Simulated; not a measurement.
SiC (zinc blende, 3C), cut as [100] wire, round, centred on bond, 0.89 nm across, its surface reconstructed, with C–C bonds between neighbouring surface carbon atoms, and passivated with hydrogen (Si13C13H14 per period); geometry relaxed with PBE. The relaxation kept the symmetry of its start, so a lower minimum of less symmetry isn't excluded. The period along the axis is held at the bulk value. With PBE the gap on the k-mesh of the run is 3.09 eV. k-points: Γ-centred 1×1×6 mesh; occupations: Fermi-Dirac, 0.020 eV; spin polarisation not allowed. Spin-orbit coupling is left out.

What gap does HSE06 give on the same geometry and mesh?

4.07 eV, wider by 0.98 eV.
